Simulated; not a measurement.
How far PBE and PBEsol part for ZnGeP2, tensor shear ε_yz = −1.18 %

Base system: ZnGeP₂ in the chalcopyrite structure (space group I-42d, No. 122; a = 5.4999 Å, c = 10.8444 Å). Axes: x, y, z lie along a, b, c of the conventional cell.

(Cell as relaxed with PBE.)

Levels (PAW): PBE (420 eV, without spin-orbit coupling); PBEsol (420 eV, no spin-orbit coupling).

Each level relaxes its own structure.

```
base                      PBE    PBEsol
-------------------  --------  --------
volume per atom      20.50 Å³  19.69 Å³
lattice parameter a   5.500 Å   5.424 Å
```

Perturbation: tensor shear ε_yz = −1.18 % (engineering shear γ = -0.0236); the atoms relax in the strained cell.

| quantity | PBE | PBEsol |
|---|---|---|
| energy relative to the base (free energy F) | +2.2 meV/atom | ? |
| shortest interatomic distance | 2.351 Å | ? |
| largest internal atomic displacement | 0.012 Å | ? |
| stress (xx, yy, zz, yz, xz, xy; compression positive) | (0.00, 0.03, 0.03, 1.48, 0.00, 0.00) GPa | ? |

Problem. Given the PBE results, estimate those of PBEsol.

Solution. 
- energy relative to the base (free energy F), PBEsol: +2.3 meV/atom
- shortest interatomic distance, PBEsol: 2.326 Å
- largest internal atomic displacement, PBEsol: 0.014 Å
- stress (xx, yy, zz, yz, xz, xy; compression positive), PBEsol: (0.00, 0.03, 0.03, 1.56, 0.00, 0.00) GPa

PBE's shortest interatomic distance lies 0.025 Å above PBEsol's (1.1 %). Neither level is exact; PBEsol is the comparison here, not a measurement.

No phonon test of stability was made.
